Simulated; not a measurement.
**KCl: response to strain**

The parent structure is KCl in the rock salt structure (space group Fm-3m, No. 225; a = 6.244 Å). Axes: x, y, z lie along the cube axes.

Strains are applied to the cell and any free atomic positions relax; under biaxial strain the out-of-plane vector relaxes too.

Calculations: unnamed code, PBEsol, PAW, cutoff 420 eV, scalar-relativistic without spin-orbit coupling.

Notes on the quantities. energy relative to the base: free energy F; pressure: mean of the normal stresses, compression positive.

| variant | energy relative to the base | pressure | electron mass | band gap |
|---|---|---|---|---|
| base | 0 meV/atom | 0.00 GPa | 0.43 mₑ (at Γ) | 5.10 eV |
| biaxial strain −2.44 %, plane normal [001], relaxed out of plane | +6.0 meV/atom | 0.93 GPa | 0.41 mₑ out of plane, 0.44 mₑ in plane (at Γ) | 5.23 eV |
| biaxial strain +1.26 %, plane normal [110], relaxed out of plane | +1.0 meV/atom | -0.27 GPa | 0.44 mₑ (at Γ) | 5.03 eV |
| biaxial strain +1.80 %, plane normal [111], relaxed out of plane | +1.6 meV/atom | -0.30 GPa | 0.44 mₑ (at Γ) | 5.00 eV |
| isotropic strain −5.50 % | +60 meV/atom | 4.78 GPa | 0.41 mₑ (at Γ) | 5.72 eV |
| isotropic strain −4.84 % | +45 meV/atom | 3.98 GPa | 0.41 mₑ (at Γ) | 5.64 eV |
| isotropic strain −2.25 % | +8.7 meV/atom | 1.49 GPa | 0.42 mₑ (at Γ) | 5.33 eV |
| isotropic strain +4.20 % | +24 meV/atom | -1.68 GPa | 0.46 mₑ (at Γ) | 4.73 eV |
| uniaxial strain ε_zz = +0.99 % | (withheld) | (withheld) | 0.44 mₑ (at Γ) | (withheld) |
| uniaxial strain ε_zz = +3.04 % | +3.3 meV/atom | -0.47 GPa | 0.42 mₑ along z, 0.45 mₑ across (at Γ) | 5.00 eV |

Task: Complete the table.

Result: 
- uniaxial strain ε_zz = +0.99 %, energy relative to the base: +0.4 meV/atom
- uniaxial strain ε_zz = +0.99 %, pressure: -0.17 GPa
- uniaxial strain ε_zz = +0.99 %, band gap: 5.07 eV

A biaxial case was relaxed in a doubled cell and then solved in the primitive one. Effective masses come from finite differences of ±0.01 Å⁻¹. Stability against distortions was not tested.
